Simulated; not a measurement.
```
CELL_PARAMETERS angstrom
      4.19022     0.00000     0.00000
      0.00000     5.92528     0.00000
      0.00000     0.00000    37.87659
ATOMIC_POSITIONS crystal
  Mg 0.00000 0.98237 0.99865
  Se 0.50000 0.23572 0.00059
  Mg 0.50000 0.48469 0.05677
  Se 0.00000 0.73874 0.05563
  Mg 0.00000 0.98469 0.11211
  Se 0.50000 0.23874 0.11325
  Mg 0.50000 0.48237 0.17023
  Se 0.00000 0.73572 0.16829
  Cd 0.00000 0.00331 0.22497
  S  0.50000 0.25432 0.22450
  Cd 0.50000 0.50457 0.27988
  S  0.00000 0.75448 0.28038
  Cd 0.00000 0.00482 0.33563
  S  0.50000 0.25492 0.33532
  Cd 0.50000 0.50420 0.39073
  S  0.00000 0.75428 0.39085
  Cd 0.00000 0.00407 0.44618
  S  0.50000 0.25418 0.44607
  Cd 0.50000 0.50381 0.50143
  S  0.00000 0.75391 0.50147
  Cd 0.00000 0.00375 0.55680
  S  0.50000 0.25385 0.55676
  Cd 0.50000 0.50375 0.61209
  S  0.00000 0.75385 0.61212
  Cd 0.00000 0.00381 0.66745
  S  0.50000 0.25391 0.66741
  Cd 0.50000 0.50407 0.72271
  S  0.00000 0.75418 0.72281
  Cd 0.00000 0.00420 0.77816
  S  0.50000 0.25428 0.77803
  Cd 0.50000 0.50482 0.83325
  S  0.00000 0.75492 0.83356
  Cd 0.00000 0.00457 0.88900
  S  0.50000 0.25448 0.88851
  Cd 0.50000 0.50331 0.94391
  S  0.00000 0.75432 0.94439
```

Calculation: PBE (plane waves to 420 eV, PAW). No spin–orbit coupling; PBE gaps are too small against experiment. Its k-point mesh 6×4×1, Fermi–Dirac width 0.01 eV.

### Question
This cell holds two materials in layers. Name them, and give its gap.

### Answer
A (110) superlattice of 4 layers of MgSe and 14 of CdS (both in the zinc blende type), in-plane lattice that of CdS; the cell holds Mg4Se4Cd14S14 (MgSe and CdS held in this type, which need not be the stable form).
The strain of bulk MgSe held on this lattice, in plane and along the normal is -1.16 %, then +1.07 %, the PBE gap of the superlattice over the mesh and listed points off it is 1.19 eV and the band offsets is not given, since the middle of a layer isn't like its bulk (the averaged potential bends, or planes rumple or pair).
